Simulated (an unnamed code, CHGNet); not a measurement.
## Al4C3 (R-3m, No. 166): properties by level of theory

Reference values: formation enthalpy -0.319 eV/atom (measured, 298 K, copied from a table, unchecked, not corrected to a static lattice; as tabulated in Wang et al. (2021), doi:10.1038/s41598-021-94550-5).

```json
[
 {"level (code)": "CHGNet-r²SCAN", "equilibrium lattice constant a (Å)": "3.324", "c axis length (Å)": "25.201", "formation enthalpy (eV/atom)": "-0.282"},
 {"level (code)": "RPBE (unnamed code)", "equilibrium lattice constant a (Å)": "3.375", "c axis length (Å)": "25.278", "formation enthalpy (eV/atom)": "-0.065"},
 {"level (code)": "PBEsol-D3(BJ) (unnamed code)", "equilibrium lattice constant a (Å)": "3.316", "c axis length (Å)": "24.800", "formation enthalpy (eV/atom)": "-0.105"},
 {"level (code)": "r²SCAN (unnamed code)", "equilibrium lattice constant a (Å)": "3.337", "c axis length (Å)": "24.947", "formation enthalpy (eV/atom)": "-0.221"},
 {"level (code)": "r²SCAN-D4 (unnamed code)", "equilibrium lattice constant a (Å)": "3.328", "c axis length (Å)": "24.880", "formation enthalpy (eV/atom)": "-0.227"}
]
```

Machine-learned potentials (CHGNet-r²SCAN) are trained on DFT data: a solid inside that data is no test of them.

The unnamed code's density-functional and Hartree–Fock values are scalar-relativistic unless marked +SOC, with PAW data made under PBE.

The unnamed code is an electronic-structure program.
